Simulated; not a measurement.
```
CELL_PARAMETERS angstrom
      0.00000     4.17405     4.17405
      4.17310     0.00005     4.17400
      4.17310     4.17400     0.00005
ATOMIC_POSITIONS crystal
  Ga 0.00000 0.99999 0.00001
  Ga 0.00001 0.99999 0.50001
  Ga 0.00000 0.49999 0.00001
  Al 0.00000 0.49999 0.50001
  Al 0.50001 0.99999 0.00001
  Al 0.50000 0.99999 0.50001
  Al 0.50000 0.49999 0.00001
  Ga 0.50001 0.49999 0.50001
  N  0.25715 0.25001 0.24999
  N  0.25366 0.24634 0.74632
  N  0.25367 0.74634 0.24632
  N  0.25817 0.75001 0.74999
  N  0.74182 0.25001 0.24999
  N  0.74633 0.25368 0.75366
  N  0.74632 0.75368 0.25366
  N  0.74284 0.75001 0.74999
```

Method: PBE (plane waves to 420 eV, PAW). Scalar-relativistic, without spin–orbit coupling; PBE gaps are too small against experiment. Its k-point mesh 4×4×4, Fermi–Dirac width 0.01 eV.

Task: Give the composition and order of this alloy cell, and its volume, bond lengths and gap.

Result: A 16-atom cell of (Al,Ga)N started in the rock salt structure, site fractions Al 0.500, Ga 0.500, short-range order -0.17 among the nearest mixed sites of the first mixed sublattice (0 is random, a negative value favours unlike neighbours), space group Imma at the end, an ordered arrangement that its symmetry holds.
* **volume per atom**: 9.09 Å³
* **Ga–N bonds (within 1.22 times the sum of covalent radii)**: 2.103 Å on average, from 2.087 to 2.122 (24)
* **Al–N bonds (within 1.22 times the sum of covalent radii)**: 2.071 Å on average, from 2.053 to 2.087 (24)
* **PBE gap over the mesh and listed points off it**: 1.30 eV
